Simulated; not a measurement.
Consider AlCr₂C (space group P6_3/mmc, No. 194; a = 2.812 Å, c = 12.599 Å; non-magnetic).

Level of theory: PBEsol, no spin-orbit coupling.

One change was made to it. Results:

| quantity | base | after |
|---|---|---|
| c/a ratio | 4.481 | 5.611 |
| lattice parameter a | 2.812 Å | 2.722 Å |

Q: Which change produced these results?
A. Cr → Mo
B. Cr → Ti
C. C → P

A: C, C → P. For comparison, the lattice parameter a in the other runs: Cr → Mo gives 2.995 Å; Cr → Ti gives 3.037 Å.

Stability against distortions was not tested. As relaxed here, AlCr2P and AlMo2C are hypothetical phases, not in the database extracts checked. For Ti2AlC in this form, whether it has been made was not checked. Seeded moments were not kept for C → P and the base. All final runs are without spin polarisation. AlCr2P changed shape or symmetry markedly on relaxing and may have left the parent's structure type.
